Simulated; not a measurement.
A stack in vacuum: WS2 (√13×√13) on MoSe2 (√12×√12), twisted by 196.1° (MoSe2 trigonal-prismatic (1H); WS2 trigonal-prismatic (1H); layers strained to one cell).

The numbers are results of PBE+D3(BJ) (plane waves to 420 eV, PAW), not measurements. No spin–orbit coupling; the runs are not spin-polarised; with elements this heavy it can move edges by tenths of an eV. Its k-point mesh 3×3×1, Fermi–Dirac width 0.01 eV. A dipole correction is on.

Question: Predict its spacing, binding, gap and band alignment.

Answer: 
- gap between facing atomic planes = 3.24 Å
- step of the vacuum level across the stack (top less bottom) = +0.03 eV
- in-plane strain of WS2 against the same sheet relaxed alone = -0.2 %
- interaction energy of the frozen layers = -27.8 meV/Å²
- interaction energy without the D3 term at this geometry = +6.4 meV/Å²
- PBE gap over the mesh and listed points off it = 1.47 eV
- valence and conduction edges under the vacuum level of the lower face = 5.27 and 3.80 eV
- valence and conduction offsets, upper less lower, from the shift of the potential inside the sheets = -0.37 and +0.02 eV
- pair of offsets from the separate layers' vacuum levels = -0.40 and -0.01 eV
